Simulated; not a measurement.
Report: WO3 (Pm-3m), hydrostatic pressure

Cell and atoms are relaxed with PBEsol to each stress (compression positive); bands and masses by PBEsol with spin-orbit coupling, rigid bands (plane waves, PAW).

```
WO3
1.0
    3.79934     0.00000     0.00000
    0.00000     3.79934     0.00000
    0.00000     0.00000     3.79934
W O
1 3
Direct
  0.00000   0.00000   0.00000
  0.00000   0.00000   0.50000
  0.50000   0.00000   0.00000
  0.00000   0.50000   0.00000
```

| stress (GPa) | ln(V/V₀) (%) | gap (eV) | mean mₑ* |
|---|---|---|---|
| -2.00 | 0.82 | 0.386 | 0.26 |
| 0 | 0 | 0.397 | 0.26 |
| 2.00 | -0.79 | 0.408 | 0.26 |
| 5.00 | -1.93 | 0.423 | 0.26 |
| 10.00 | -3.72 | 0.447 | 0.26 |

 Masses are conductivity masses at 300 K in electron masses, harmonic means over x, y and z.

Problem. Estimate the bulk modulus from the two loads next to zero.

Solution. B ≈ −Δp/Δln V = 4.00 GPa/1.61 % = 250 GPa (PBEsol), a mean over this interval.

Problem. How fast does the gap move on either side of zero load?

Solution. Under tension, (0.386 − 0.397) eV over -2.00 GPa = 6 meV/GPa, or about -1.3 eV per unit ln V; under compression, (0.447 − 0.397) eV over 10.00 GPa = 5 meV/GPa, or about -1.3 eV per unit ln V. The two slopes part by 1 meV/GPa; gaps are resolved to about 0.01 eV, which allows 6 meV/GPa, so these rows don't tell them apart.

Masses are those of dilute carriers in rigid bands with one relaxation time, without polarons. Third decimals of gaps are kept for the arithmetic. Every relaxation keeps the starting phase (space group Pm-3m under this load), so a transition, a distortion that breaks the symmetry or fracture can't show.

WO3 (Pm-3m) is not the form stable at room temperature and pressure; it is a metastable, high-pressure, high- or low-temperature or hypothetical form.
